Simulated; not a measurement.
Consider a (0001) superlattice of 4 layers of AlN and 4 of GaN (both in the wurtzite type), in-plane lattice that of AlN; the cell holds Al4N8Ga4. Offsets are the edge of GaN less that of AlN.

Values marked by level come from PBE (plane waves to 420 eV, PAW); HSE06 (plane waves to 420 eV, PAW). Geometries and values that name no level are of the first. Scalar-relativistic, without spin–orbit coupling; PBE gaps are too small against experiment. Its k-point mesh 9×9×1, Fermi–Dirac width 0.01 eV. HSE06 ran on meshes of its own (9×9×4); its edges and gaps are taken over the mesh and over extra points off it, mostly where PBE has its edges.

Predict its period, gap and band alignment.


* **period**: 20.68 Å
* **in-plane lattice vector**: 3.130 Å
* **strain of bulk GaN held on this lattice, in plane and along the normal**: -2.73 %, then +1.25 %
* **PBE gap of the superlattice over the mesh and listed points off it**: 2.31 eV
* **slope of the mean potential energy in AlN**: +4.7 MV/cm × e
* **slope of the mean potential energy in GaN**: -3.9 MV/cm × e
* **valence offset, GaN less AlN (PBE)**: +0.64 eV
* **conduction offset, GaN less AlN (PBE)**: -1.60 eV
* **alignment (PBE)**: type I (straddling)
* **valence offset, GaN less AlN (HSE06 edges on the PBE line-up)**: +0.72 eV
* **conduction offset, GaN less AlN (HSE06 edges on the PBE line-up)**: -1.60 eV
* **alignment (HSE06 edges on the PBE line-up)**: type I (straddling)
